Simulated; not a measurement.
## Amorphous Ti24Al12C12

The cell was made by melting and quenching with the CHGNet potential and then relaxed with DFT. The hot cell started wider than the set density and was brought back towards it in steps. It is the lowest in DFT energy of 2 quenches. It is a model cell: composition and starting density were chosen by hand, and all elements were melted together. No dispersion term was used.

All values below come from PBE, scalar-relativistic without spin-orbit coupling (plane waves to 420 eV, PAW). Geometry, pressure, stress and energy are those of the PBE run. Its sampling: a 2×2×2 Γ-centred mesh; Fermi-Dirac width 0.1 eV; no spin polarisation.

```yaml
number_of_atoms_in_the_cell: 48
Density (volume relaxed, without dispersion): 3.96 g/cm³
volume_per_atom: 14.13 Å³
Pressure on a 2×2×2 Γ-centred mesh: 0.10 GPa
Largest force and stress component on that mesh (the relaxation ran on one k-point at (1/4, 1/4, 1/4)): 0.26 eV/Å and 0.4 GPa
Energy relative to Ti2AlC (P6_3/mmc) (lowest mix at this level among the phases computed, not always the ambient ones): 36.8 kJ/mol of atoms
Gap on a 2×2×2 Γ-centred mesh (PBE): within the smearing (under twice its width)
```

Cut-offs for bonds: Ti-Ti 3.90 Å, Ti-Al 3.46 Å, Ti-C 2.84 Å, Al-Al 3.00 Å, Al-C 2.36 Å, C-C 1.82 Å.

```
Property                                                                                   Result
-----------------------  ------------------------------------------------------------------------
Mean coordination of Ti  15.42 (1 with 13, 5 with 14, 7 with 15, 7 with 16, 3 with 17, 1 with 19)
Mean coordination of Al                                    10.08 (1 with 9, 9 with 10, 2 with 11)
Mean coordination of C                                        6.08 (1 with 5, 9 with 6, 2 with 7)
Mean Ti-Ti bond                                             3.121 Å (spread 0.307 Å, 114 counted)
Mean Ti-C bond                                               2.184 Å (spread 0.129 Å, 72 counted)
```

Its density started from a set value of 4.00 g/cm³. The simulated quench (nominally 300 K/ps over its main leg) is rapid and tends to freeze in more defects than a deposited or slowly cooled glass has. A cell of this size samples the disorder only roughly. Volume and shape were free in the relaxation. On a 2×2×2 Γ-centred mesh force components of up to 0.26 eV/Å stay, since the relaxation ran on one k-point at (1/4, 1/4, 1/4).
